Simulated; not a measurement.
Effect of x(In) = 0.25, 8 atoms, Pmm2 on AlAs

The parent structure is AlAs in the zinc blende structure (space group F-43m, No. 216; a = 5.678 Å).

The other end (x = 1) is InAs in the zinc blende structure (space group F-43m, No. 216): 28.50 Å³/atom, gap 0.08 eV.

Now apply this change: In replaces 25.0 % of the Al, ordered in a cell of 8 atoms (starting symmetry Pmm2) and fully relaxed.

Calculations: r2SCAN (plane waves to 500 eV, PAW, scalar-relativistic without spin-orbit coupling). Settings: 8×4×6 k-points, 0.05 eV Fermi–Dirac smearing, for the changed cell.

```json
[
 {"quantity": "volume per atom", "base": "22.88 Å³", "changed": "24.13 Å³", "shift": "+1.25 Å³"},
 {"quantity": "shortest interatomic distance", "base": "2.459 Å", "changed": "2.450 Å", "shift": "-0.009 Å"},
 {"quantity": "band gap (an upper bound: an edge found on the path is not a true extremum; the changed cell)", "base": "1.82 eV", "changed": "1.70 eV", "shift": "-0.112 eV"},
 {"quantity": "mixing energy (to 0.01 eV only: unlike meshes or grids)", "base": "–", "changed": "+0.01 eV/atom", "shift": "–"},
 {"quantity": "mean first-shell distances", "base": "–", "changed": "Al–As 2.467 Å (end compound 2.459 Å), In–As 2.618 Å (end compound 2.645 Å)", "shift": "–"}
]
```

Final structure:

```
CELL_PARAMETERS angstrom
      4.08281     0.00000     0.00000
      0.00000     8.17658     0.00000
      0.00000     0.00000     5.78289
ATOMIC_POSITIONS crystal
  As 0.50000 0.00000 0.75758
  As 0.00000 0.76338 0.26056
  As 0.50000 0.50000 0.71974
  As 0.00000 0.23662 0.26056
  Al 0.00000 0.00000 0.00072
  Al 0.50000 0.75745 0.50016
  In 0.00000 0.50000 0.00053
  Al 0.50000 0.24255 0.50016
```

Cost of the whole job for the changed cell (relaxation, final SCF and bands): around 10 core-minutes (rough).

Each cell is one ordered arrangement of few atoms, which overstates ordering effects compared with a random alloy. Stability against distortions was not tested. The zero or small gap of InAs can change with the level of theory.

The program is a quantum-chemistry and plane-wave code.
